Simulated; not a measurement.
# Rh: response to strain

Base system: Rh in the fcc (Cu type) structure (space group Fm-3m, No. 225; a = 3.7551 Å; relaxed with 0.1 eV smearing). Axes: x, y, z lie along the cube axes.

Strains are applied to the cell and any free atomic positions relax.

Method: LDA/PAW, without spin-orbit coupling.

Candidates:
(a) uniaxial strain ε_zz = −3.00 %
(b) uniaxial strain ε_zz = +1.50 %
(c) uniaxial strain ε_zz = −2.00 %
(d) uniaxial strain ε_zz = +0.50 %

Notes on the quantities. energy relative to the base: free energy F.

### Question
Order them by energy relative to the base, highest first.

### Answer
(a) uniaxial strain ε_zz = −3.00 % (+20 meV/atom), (c) uniaxial strain ε_zz = −2.00 % (+8.6 meV/atom), (b) uniaxial strain ε_zz = +1.50 % (+4.5 meV/atom), (d) uniaxial strain ε_zz = +0.50 % (+0.5 meV/atom)

Whether these cells are dynamically stable was not tested. All final runs are without spin polarisation.
